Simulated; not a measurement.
Base system: Sb2Te3 in the Bi2Te3 type structure (space group R-3m, No. 166).

```cif
data_Sb6Te9
_chemical_formula_sum 'Sb6 Te9'
_space_group_name_H-M_alt 'R-3m :H'
_space_group_IT_number 166
_space_group_name_Hall '-R 3 2"'
_cell_length_a 4.27643
_cell_length_b 4.27643
_cell_length_c 29.82580
_cell_angle_alpha 90.000
_cell_angle_beta 90.000
_cell_angle_gamma 120.000
loop_
_atom_site_label
_atom_site_type_symbol
_atom_site_symmetry_multiplicity
_atom_site_Wyckoff_symbol
_atom_site_fract_x
_atom_site_fract_y
_atom_site_fract_z
_atom_site_occupancy
Sb1 Sb 6 c 0.00000 0.00000 0.39906 1
Te1 Te 3 a 0.00000 0.00000 0.00000 1
Te2 Te 6 c 0.00000 0.00000 0.21016 1
```
(The calculation used a cell of 5 atoms; values per cell refer to that cell.)

Method: DFT with PBE-D3(BJ), PAW potentials and a 420 eV plane-wave cutoff, scalar-relativistic without spin-orbit coupling, earlier PAW set.

Before the change:

```
Quantity       Result
---------  ----------
Density    6.61 g/cm³
c/a ratio       6.974
```

The change: the layers are restacked (one layer a cell, next layer shifted by a/√3 one way, start R-3m; a/√3 is a third of the long diagonal of a hexagonal layer's cell, and shifts in brackets are in units of the in-plane vectors) and relaxed.

Starting cell:

```yaml
crystal:
  lattice:
    - [-2.13822, -3.70350, 0.00000]
    - [-4.27643, 0.00000, 0.00000]
    - [-2.13822, -1.23450, -9.94193]
  atoms:
    - { symbol: Te, position: [0.66667, 0.66667, 0.00000] }
    - { symbol: Sb, position: [0.39078, 0.39078, 0.82765] }
    - { symbol: Te, position: [0.12317, 0.12317, 0.63048] }
    - { symbol: Sb, position: [0.85557, 0.85557, 0.43330] }
    - { symbol: Te, position: [0.57968, 0.57968, 0.26095] }
```

Predict the new density, gap between layers and c/a ratio.

The density shrinks by 0.59 g/cm³ to 6.02 g/cm³; the gap between layers amounts to 3.72 Å; the c/a ratio rises by 0.9253 (6.974 → 7.900).

With Sb and Te present, leaving out spin-orbit coupling can change the band edges. The restacked crystal is hypothetical: the Te atoms facing each other across the gap sit directly on top of one another, which pushes the layers apart, and symmetry kept the layers from sliding sideways during the relaxation. No phonon test of stability was made.
